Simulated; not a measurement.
Here is the system:

End structure of NH2 on the 1x1 (110) surface of zinc-blende InP (cut with top plane In + P), one in a 2x1 cell, started at the site 'top In':

```
CELL_PARAMETERS angstrom
      8.42871     0.00000     0.00000
      0.00000     5.96000     0.00000
      0.00000     0.00000    27.50000
ATOMIC_POSITIONS crystal
  In 0.25000 0.55028 0.36260
  In 0.75000 0.55028 0.36260
  P  0.00000 0.76054 0.33871
  P  0.50000 0.76054 0.33871
  In 0.00000 0.97719 0.42064
  In 0.50000 0.97719 0.42064
  P  0.25000 0.22817 0.42353
  P  0.75000 0.22817 0.42353
  In 0.25000 0.48204 0.50028
  In 0.75000 0.47692 0.50090
  P  0.99924 0.73462 0.49954
  P  0.50076 0.73462 0.49954
  In 0.00548 0.97020 0.57984
  In 0.49452 0.97020 0.57984
  P  0.25000 0.23134 0.57527
  P  0.75000 0.22062 0.57674
  In 0.25000 0.49220 0.65146
  In 0.75000 0.54776 0.63739
  P  0.00363 0.74732 0.65958
  P  0.49637 0.74732 0.65958
  N  0.25000 0.23717 0.70504
  H  0.34840 0.20838 0.72570
  H  0.15160 0.20838 0.72570
```

Model: 23-atom slab, 8.9 Å thick at the start under the adsorbate (thin: gaps and levels are the slab's own), 2x3x1 mesh, Fermi-Dirac 0.01 eV, dipole correction, single point; on the structure that PBE left under its start's symmetry; spin-polarised, ending with about 1.0 μB a cell, a value that depends on the mesh; orders that need a larger cell were not tried, no spin-orbit, no U, no dispersion correction. The slab shows no gap on its mesh. The program's check for a lower electronic state was not made.

A negative adsorption energy means that the adsorbate is more stable on the surface than in its reference.

### Question
Give the change of the step from the bottom to the top vacuum level, against the clean slab at the level HSE06, at the PBE geometry and the start's symmetry.

### Answer
-0.29 eV

### Question
What is the computed adsorption energy against NH3(g) − ½ H2(g) at the same level (HSE06, at the PBE geometry and the start's symmetry)?

### Answer
1.69 eV
